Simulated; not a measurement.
```
CELL_PARAMETERS angstrom
      5.12629     0.00004    -0.00462
      0.00002     3.62448     0.05077
      2.11070    -0.81953    28.65481
ATOMIC_POSITIONS crystal
  B  0.07756 0.11506 0.09522
  B  0.57745 0.11543 0.09535
  B  0.34131 0.66093 0.06008
  B  0.84239 0.65938 0.05994
  B  0.54047 0.12353 0.18643
  B  0.04044 0.12347 0.18643
  B  0.80851 0.62062 0.14223
  B  0.30835 0.62065 0.14224
  B  0.00405 0.13438 0.27596
  B  0.50405 0.13438 0.27596
  B  0.27222 0.62935 0.23127
  B  0.77223 0.62936 0.23127
  B  0.46768 0.14513 0.36537
  B  0.96768 0.14513 0.36537
  B  0.73586 0.63964 0.32068
  B  0.23586 0.63965 0.32068
  B  0.93147 0.15729 0.45440
  B  0.43147 0.15730 0.45440
  B  0.19945 0.64981 0.41021
  B  0.69944 0.64981 0.41021
  B  0.39801 0.21527 0.53660
  B  0.89807 0.21718 0.53653
  B  0.66243 0.66289 0.50137
  B  0.16229 0.66288 0.50138
  N  0.59492 0.84348 0.05248
  N  0.09490 0.84324 0.05246
  N  0.32725 0.35896 0.09605
  N  0.82715 0.35874 0.09608
  N  0.05856 0.86962 0.14189
  N  0.55858 0.86958 0.14188
  N  0.79044 0.37361 0.18647
  N  0.29044 0.37361 0.18646
  N  0.52222 0.87926 0.23127
  N  0.02222 0.87926 0.23128
  N  0.25406 0.38443 0.27594
  N  0.75405 0.38443 0.27594
  N  0.98585 0.88970 0.32070
  N  0.48585 0.88970 0.32069
  N  0.71769 0.39503 0.36536
  N  0.21768 0.39503 0.36536
  N  0.44946 0.89992 0.41017
  N  0.94946 0.89991 0.41017
  N  0.18132 0.40635 0.45476
  N  0.68132 0.40635 0.45476
  N  0.91267 0.90648 0.50060
  N  0.41270 0.90613 0.50054
  N  0.64485 0.40083 0.54420
  N  0.14502 0.40084 0.54420
  Pb 0.83344 0.11044 0.70470
  Pb 0.35330 0.60148 0.65679
  Pb 0.78665 0.11284 0.82411
  Pb 0.30610 0.60916 0.77551
  Pb 0.73813 0.10335 0.94283
  Pb 0.25903 0.61251 0.89518
```

The first 48 atoms are the substrate (BN-zb), the rest the film (Pb).

Level of theory: PBE (plane waves to 420 eV, PAW). Scalar-relativistic, without spin–orbit coupling; the runs are not spin-polarised. Its k-point mesh 5×7×1, Fermi–Dirac width 0.05 eV.

**Question.** Give the spacings between the slabs at the two interfaces and the Schottky barriers.

**Answer.** A periodic stack without vacuum, fcc Pb (1 1 0) on zinc-blende BN (1 1 0) (film strained to the substrate, started from cuts of the bulks and a machine-learned relaxation; slabs B24N24 and Pb6): substrate slab B24N24, film Pb6, surface cells [[0, 2], [-1, 0]] and [[1, 0], [0, 1]], film strained by +1.7 and +1.7 %, outermost planes BN/BN and Pb/Pb as cut.
- interface area = 18.6 Å²
- period = 28.67 Å
- heights between the nearest atoms of the two slabs at the two interfaces = 3.23 and 3.14 Å
- hole barrier (PBE) = 2.94 eV
- electron barrier (PBE) = 1.52 eV
